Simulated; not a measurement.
A bare Nb wire along [111], 31 atoms a period, stretched and compressed along its axis from its relaxed period of 2.732 Å, atoms relaxed at each length.

Computed with PBE (plane waves to 420 eV, PAW). Mesh 1×1×22. No spin polarisation, so a magnetic state wasn't tested. It repeats along c; a and b span vacuum. An idealised model, cut from the bulk lattice. Only distortions within the start's symmetry and period were free. Values not marked SOC lack spin–orbit coupling. Buckling under compression is shut out by symmetry and the short period. Energies are free energies at a Fermi–Dirac width of 0.05 eV, from the unstrained cell.

| strain (%) | energy (meV a period) | axial force (nN) |
|---|---|---|
| -3.0 | +238 | -10.51 |
| -1.5 | [?] | [?] |
| 0.0 | 0 | +0.02 |
| +1.5 | +44 | +3.12 |
| +3.0 | [?] | [?] |
| +6.0 | +458 | +7.05 |

Q: Some entries are withheld; supply them.

A: 
- +3.0, energy (meV a period): +151
- +3.0, axial force (nN): +5.02
- -1.5, energy (meV a period): +53
- -1.5, axial force (nN): -4.38
